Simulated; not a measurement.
# What electrons 1.5×10^21 cm⁻³ does to Mg2Si

Start from Mg₂Si (space group Fm-3m, No. 225; a = 6.338 Å).

Perturbation: electron doping at 1.5×10^21 cm⁻³ (0.0955 per cell), with a uniform compensating background at fixed cell and a 300 K Fermi–Dirac width.

The values are results of Kohn–Sham DFT with the r2SCAN functional, run with PAW and 500 eV plane waves, scalar-relativistic without spin-orbit coupling, not measurements. Settings: 16×16×16 k-points, 0.0259 eV Fermi–Dirac smearing.

```json
[
 {"quantity": "gap between the host's bands", "base": "0.45 eV", "changed": "0.43 eV", "shift": "-0.02 eV"},
 {"quantity": "gap character", "base": "indirect, Γ → X", "changed": "indirect, Γ → X", "shift": "–"},
 {"quantity": "valley order (the lowest conduction-band minima on the path, energy above the VBM, named in the base's zone)", "base": "X along ⟨100⟩ 0.45 eV; L along ⟨111⟩ 1.76 eV", "changed": "X along ⟨100⟩ 0.43 eV; L along ⟨111⟩ 1.75 eV", "shift": "–"},
 {"quantity": "Fermi level relative to the doped band's edge (positive inside the band; to 0.05 eV)", "base": "–", "changed": "+0.50 eV", "shift": "–"}
]
```

Final structure:

```
Mg2Si
1.0
    0.00000     3.16907     3.16907
    3.16907     0.00000     3.16907
    3.16907     3.16907     0.00000
Si Mg
1 2
Direct
  0.00000   0.00000   0.00000
  0.25000   0.25000   0.25000
  0.75000   0.75000   0.75000
```
Cell charge -0.095481.

Carriers are added with a uniform compensating background; total energy and stress of such cells depend on the potential's zero and are not compared; many-body gap narrowing is missing at this level. No phonon test of stability was made.
